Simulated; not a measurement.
BaSnO3 under load (space group Pm-3m), PBEsol with spin-orbit coupling, rigid bands. Condition of this run: hydrostatic pressure 5 GPa (the target of the relaxation). Band gap 1.25 eV, N_c = 2.13e18 cm⁻³ and N_v = 3.11e20 cm⁻³ at 300 K, conductivity masses of 0.193 mₑ (electrons) and 1.88 mₑ (holes). Take k_BT = 0.02585 eV.

### Question
What built-in voltage has an abrupt junction with N_A = 1e16 and N_D = 1e17 cm⁻³, all dopants ionised?

### Answer
V_bi = E_g/e − (k_BT/e) ln(N_c N_v/(N_A N_D)) = 1.25 − 0.02585 × 13.40 = 0.90 V, for the computed gap.

### Question
A film of it is 5 nm thick. Estimate the confinement energies in an infinite well.

### Answer
ħ²π²/(2m t²) = 0.376 eV·nm²/(m/mₑ × t²) gives 77.9 meV for electrons and 8.00 meV for holes, so the gap would widen to about 1.34 eV. Finite barriers and nonparabolic bands lower this, and with several valleys or bands the heaviest mass along the normal sets the lowest level, not this average.

### Question
Find the intrinsic carrier density and the intrinsic Fermi level.

### Answer
n_i = √(N_c N_v) exp(−E_g/2k_BT) = 2.57e19 × exp(−24.18) = 8.1e8 cm⁻³. The level lies (k_BT/2) ln(N_v/N_c) = 64 meV from mid-gap (positive towards the conduction band). Each 0.1 eV added to the gap lowers n_i by a factor of 6.9.

Rigid bands with the computed gap; masses take one relaxation time for all states.
